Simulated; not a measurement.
The work function (top / bottom face where they differ) in a series of structures.

Cell A: a slab of Au (fcc, Fm-3m) cut along (111), 36 atoms, hexagonal cell of 8.70 Å (65.6 Å²), symmetry P-3m1 within 0.02 Å, 7.1 Å thick under 16 Å of vacuum, in-plane vectors held at the crystal's; planes from bottom to top: Au9 × 4; all atoms within 0.5 Å of the crystal's sites, so no reconstruction; spin state with PBE: run without spin, k-point mesh 5×5×1.
```xyz
36
Lattice="8.7031 0.0000 0.0000 4.3515 7.5371 0.0000 0.0000 0.0000 23.1060" Properties=species:S:1:pos:R:3 pbc="T T T"
Au     0.0000     0.0000     7.9811
Au     2.9010     0.0000     7.9811
Au     5.8021     0.0000     7.9811
Au     1.4505     2.5124     7.9811
Au     4.3515     2.5124     7.9811
Au     7.2526     2.5124     7.9811
Au     2.9010     5.0247     7.9811
Au     5.8021     5.0247     7.9811
Au     8.7031     5.0247     7.9811
Au     1.4505     0.8375    10.3766
Au     4.3515     0.8375    10.3766
Au     7.2526     0.8375    10.3766
Au     2.9010     3.3498    10.3766
Au     5.8021     3.3498    10.3766
Au     8.7031     3.3498    10.3766
Au     4.3515     5.8622    10.3766
Au     7.2526     5.8622    10.3766
Au    10.1536     5.8622    10.3766
Au     8.7031     1.6749    12.7294
Au     2.9010     1.6749    12.7294
Au     5.8021     1.6749    12.7294
Au    10.1536     4.1873    12.7294
Au     4.3515     4.1873    12.7294
Au     7.2526     4.1873    12.7294
Au    11.6041     6.6996    12.7294
Au     5.8021     6.6996    12.7294
Au     8.7031     6.6996    12.7294
Au     0.0000     0.0000    15.1250
Au     2.9010     0.0000    15.1250
Au     5.8021     0.0000    15.1250
Au     1.4505     2.5124    15.1250
Au     4.3515     2.5124    15.1250
Au     7.2526     2.5124    15.1250
Au     2.9010     5.0247    15.1250
Au     5.8021     5.0247    15.1250
Au     8.7031     5.0247    15.1250
```

Cell B: a slab of Au (fcc, Fm-3m) cut along (111), 42 atoms, hexagonal cell of 8.70 Å (65.6 Å²), symmetry P1 within 0.02 Å, 9.9 Å thick under 16 Å of vacuum, in-plane vectors held at the crystal's; planes from bottom to top: Au9 × 4 | C2H4; added, foreign or displaced atoms, above the top plane: C2H4 with no bond to the solid, its nearest contact C···Au 2.71 Å; spin state with PBE: run without spin, k-point mesh 5×5×1.
```
CELL_PARAMETERS angstrom
      8.70309     0.00000     0.00000
      4.35154     7.53709     0.00000
      0.00000     0.00000    26.08122
ATOMIC_POSITIONS crystal
  Au 0.00985 0.00115 0.30641
  Au 0.34331 0.00115 0.30623
  Au 0.67645 0.00113 0.30622
  Au 0.00983 0.33462 0.30625
  Au 0.34322 0.33448 0.30606
  Au 0.67648 0.33458 0.30623
  Au 0.00985 0.66771 0.30627
  Au 0.34330 0.66771 0.30626
  Au 0.67650 0.66783 0.30684
  Au 0.12095 0.11199 0.39830
  Au 0.45445 0.11227 0.39793
  Au 0.78820 0.11201 0.39830
  Au 0.12132 0.44542 0.39795
  Au 0.45447 0.44546 0.39795
  Au 0.78849 0.44421 0.39827
  Au 0.12097 0.77925 0.39830
  Au 0.45301 0.77958 0.39828
  Au 0.78850 0.77953 0.39827
  Au 0.90021 0.22117 0.48955
  Au 0.23269 0.22327 0.48826
  Au 0.56565 0.22333 0.48824
  Au 0.89871 0.55659 0.48790
  Au 0.23283 0.55606 0.48829
  Au 0.56618 0.55672 0.48792
  Au 0.90035 0.89051 0.48953
  Au 0.23046 0.89062 0.48961
  Au 0.56618 0.88890 0.48781
  Au 0.01085 0.99998 0.58339
  Au 0.34584 0.00074 0.57956
  Au 0.67527 0.00078 0.57950
  Au 0.01080 0.33544 0.57988
  Au 0.34409 0.33378 0.58079
  Au 0.67565 0.33546 0.57989
  Au 0.01123 0.66477 0.57985
  Au 0.34588 0.66483 0.57993
  Au 0.67741 0.66710 0.58045
  C  0.93818 0.99469 0.68429
  C  0.08747 0.00584 0.68425
  H  0.80705 0.11293 0.68532
  H  0.94330 0.86704 0.68553
  H  0.21856 0.88755 0.68538
  H  0.08238 0.13350 0.68521
```

Plane-wave PAW calculations with the program, its default PAW set, cutoff 420 eV, 500 eV for r2SCAN. The structures are at rest with PBE+D3(BJ), within the held lattices; other levels are single points on them. Neutral cells; Fermi-Dirac smearing of at most 0.10 eV in the solids, energies taken to zero width. The lattices are those relaxed with PBE+D3(BJ), so at other levels the solids can be strained, which adds to the spread. Larger cells are relaxed from a start prepared with the learned potential CHGNet, on a coarser mesh till forces fall under 0.03 eV/Å, which some starts already meet. Cells are local rest points, mostly with their start's symmetry. Spin-orbit coupling is left out. No correction for cell size. A dispersion term ran beside these levels; it doesn't touch the electrons. Vacuum level less Fermi level; the slabs are metallic.

Question: What does PBE give for the work function (top / bottom face where they differ) of each cell (eV)?

Answer: 
```json
[
 {"cell": "A", "PBE": "5.19"},
 {"cell": "B", "PBE": "4.44 / 5.21"}
]
```

With PBE the top face's value of A exceeds that of B by 0.75 eV.

Question: And at the other levels?

Answer: 
```tsv
cell	r2SCAN
A	5.22
B	4.44 / 5.23
```

With r2SCAN the top face's value of A exceeds that of B by 0.78 eV.
